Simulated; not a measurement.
## Mg2FeH6: pressure series

Take Mg2FeH6 (space group Fm-3m, No. 225; non-magnetic) as the base.

```yaml
crystal:
  lattice:
    - [0.00000, 3.17202, 3.17202]
    - [3.17202, 0.00000, 3.17202]
    - [3.17202, 3.17202, 0.00000]
  atoms:
    - { symbol: Mg, position: [0.25000, 0.25000, 0.25000] }
    - { symbol: Mg, position: [0.75000, 0.75000, 0.75000] }
    - { symbol: Fe, position: [0.00000, 0.00000, 0.00000] }
    - { symbol: H, position: [0.75561, 0.24439, 0.75561] }
    - { symbol: H, position: [0.24439, 0.75561, 0.24439] }
    - { symbol: H, position: [0.75561, 0.24439, 0.24439] }
    - { symbol: H, position: [0.24439, 0.75561, 0.75561] }
    - { symbol: H, position: [0.75561, 0.75561, 0.24439] }
    - { symbol: H, position: [0.24439, 0.24439, 0.75561] }
```

Cell and atoms are relaxed at each pressure.

Computed with PBEsol, spin-orbit coupling left out.

```csv
change,band gap,volume per atom
base,1.80 eV,7.09 Å³
pressure −2 GPa,1.78 eV,7.27 Å³
pressure −1 GPa,1.79 eV,…
pressure 0.3 GPa,1.80 eV,7.07 Å³
pressure 0.7 GPa,1.80 eV,7.03 Å³
pressure 1.5 GPa,…,6.97 Å³
pressure 3 GPa,1.82 eV,6.86 Å³
pressure 5 GPa,1.84 eV,6.72 Å³
pressure 7.5 GPa,1.85 eV,6.56 Å³
pressure 10 GPa,1.87 eV,6.42 Å³
```

What belongs in the blanks?


- pressure −1 GPa, volume per atom: 7.18 Å³
- pressure 1.5 GPa, band gap: 1.81 eV

Load acts through the strain it causes; cell and atoms are relaxed under it. No symmetry-breaking start was tried, so stability is untested. Competing phases were not computed, and the real material may leave this structure well within this range. Seeded moments were not kept for the base. All final runs are without spin polarisation.
